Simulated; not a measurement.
# HgSe: isotropic strain −0.50 %

The reference is HgSe in the zinc blende structure (space group F-43m, No. 216; a = 6.2600 Å).

The change: every lattice vector is shortened by 0.50 %, atoms relaxed at fixed cell.

Calculations: PBE (PAW; 420 eV plane waves; scalar-relativistic without spin-orbit coupling). Γ-centred 13×13×13 mesh, Fermi–Dirac width 0.05 eV.

```json
[
 {"quantity": "volume per atom", "base": "30.66 Å³", "changed": "30.21 Å³", "shift": "-0.458 Å³"},
 {"quantity": "space group", "base": "F-43m (No. 216)", "changed": "F-43m (No. 216)", "shift": "–"},
 {"quantity": "shortest interatomic distance", "base": "2.711 Å", "changed": "2.697 Å", "shift": "-0.014 Å"},
 {"quantity": "energy relative to the base (free energy F)", "base": "0 meV/atom", "changed": "+0.9 meV/atom", "shift": "+0.9 meV/atom"},
 {"quantity": "pressure", "base": "0.0 GPa", "changed": "0.7 GPa", "shift": "+0.7 GPa"},
 {"quantity": "band gap", "base": "zero", "changed": "zero", "shift": "–"}
]
```

Cost of the whole job for the changed cell (relaxation, final SCF and bands): about 19 core-seconds (a rough figure).

With Hg present, leaving out spin-orbit coupling can change the band edges. Whether these cells are dynamically stable was not tested. All final runs are without spin polarisation. The zero gap is no mere error of the functional: HgSe is known as a semimetal with inverted bands. Here the filled and empty bands meet in a threefold level at Γ, which cubic symmetry keeps degenerate under isotropic strain.
